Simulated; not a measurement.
```yaml
crystal:
  lattice:
    - [18.50000, 0.00000, 0.00000]
    - [0.00000, 18.50000, 0.00000]
    - [0.00000, 0.00000, 6.52432]
  atoms:
    - { symbol: C, position: [0.69586, 0.51465, 0.78548] }
    - { symbol: C, position: [0.68282, 0.57178, 0.92881] }
    - { symbol: C, position: [0.69421, 0.52930, 0.57166] }
    - { symbol: C, position: [0.64400, 0.63357, 0.85691] }
    - { symbol: C, position: [0.67011, 0.59818, 0.49977] }
    - { symbol: C, position: [0.63357, 0.64400, 0.64309] }
    - { symbol: C, position: [0.68769, 0.55787, 0.14262] }
    - { symbol: C, position: [0.66226, 0.61066, 0.28595] }
    - { symbol: C, position: [0.52930, 0.69421, 0.92834] }
    - { symbol: C, position: [0.57178, 0.68282, 0.57119] }
    - { symbol: C, position: [0.51465, 0.69586, 0.71452] }
    - { symbol: C, position: [0.61066, 0.66226, 0.21405] }
    - { symbol: C, position: [0.55787, 0.68769, 0.35738] }
    - { symbol: C, position: [0.59818, 0.67011, 0.00023] }
    - { symbol: C, position: [0.44213, 0.68769, 0.64262] }
    - { symbol: C, position: [0.38934, 0.66226, 0.78595] }
    - { symbol: C, position: [0.48535, 0.69586, 0.28548] }
    - { symbol: C, position: [0.42822, 0.68282, 0.42881] }
    - { symbol: C, position: [0.47070, 0.69421, 0.07166] }
    - { symbol: C, position: [0.33774, 0.61066, 0.71405] }
    - { symbol: C, position: [0.31231, 0.55787, 0.85738] }
    - { symbol: C, position: [0.36643, 0.64400, 0.35691] }
    - { symbol: C, position: [0.32989, 0.59818, 0.50023] }
    - { symbol: C, position: [0.40182, 0.67011, 0.99977] }
    - { symbol: C, position: [0.35600, 0.63357, 0.14309] }
    - { symbol: C, position: [0.30414, 0.48535, 0.78548] }
    - { symbol: C, position: [0.31718, 0.42822, 0.92881] }
    - { symbol: C, position: [0.30579, 0.52930, 0.42834] }
    - { symbol: C, position: [0.30579, 0.47070, 0.57166] }
    - { symbol: C, position: [0.31718, 0.57178, 0.07119] }
    - { symbol: C, position: [0.30414, 0.51465, 0.21452] }
    - { symbol: C, position: [0.35600, 0.36643, 0.85691] }
    - { symbol: C, position: [0.32989, 0.40182, 0.49977] }
    - { symbol: C, position: [0.36643, 0.35600, 0.64309] }
    - { symbol: C, position: [0.31231, 0.44213, 0.14262] }
    - { symbol: C, position: [0.33774, 0.38934, 0.28595] }
    - { symbol: C, position: [0.47070, 0.30579, 0.92834] }
    - { symbol: C, position: [0.42822, 0.31718, 0.57119] }
    - { symbol: C, position: [0.48535, 0.30414, 0.71452] }
    - { symbol: C, position: [0.38934, 0.33774, 0.21405] }
    - { symbol: C, position: [0.44213, 0.31231, 0.35738] }
    - { symbol: C, position: [0.40182, 0.32989, 0.00023] }
    - { symbol: C, position: [0.55787, 0.31231, 0.64262] }
    - { symbol: C, position: [0.61066, 0.33774, 0.78595] }
    - { symbol: C, position: [0.51465, 0.30414, 0.28548] }
    - { symbol: C, position: [0.57178, 0.31718, 0.42881] }
    - { symbol: C, position: [0.52930, 0.30579, 0.07166] }
    - { symbol: C, position: [0.66226, 0.38934, 0.71405] }
    - { symbol: C, position: [0.68769, 0.44213, 0.85738] }
    - { symbol: C, position: [0.63357, 0.35600, 0.35691] }
    - { symbol: C, position: [0.67011, 0.40182, 0.50023] }
    - { symbol: C, position: [0.59818, 0.32989, 0.99977] }
    - { symbol: C, position: [0.64400, 0.36643, 0.14309] }
    - { symbol: C, position: [0.69421, 0.47070, 0.42834] }
    - { symbol: C, position: [0.68282, 0.42822, 0.07119] }
    - { symbol: C, position: [0.69586, 0.48535, 0.21452] }
```

These are PBE (plane waves to 420 eV, PAW) values and carry that method's errors. Mesh 1×1×12. No spin polarisation. Isolated but for its images some 11 Å away. A model structure. Symmetry and one short period hold its shape; lower forms weren't sought. Buckling under compression is shut out by symmetry and the short period.

Question: Say what this body is, and give its properties.

Answer: (8,2) carbon nanotube. An idealised model, rolled from the flat sheet.
| Item | Value |
|---|---|
| mean diameter | 7.27 Å |
| energy over the flat sheet | +153 meV/atom |
| PBE gap | nearly metallic; the small gap that curvature opens in such a chiral tube isn't resolved (nearest sampled level 0.03 eV from the Fermi level) |
| work function (PBE) | 4.29 eV |
| axial stiffness dF/dε | 737 nN |
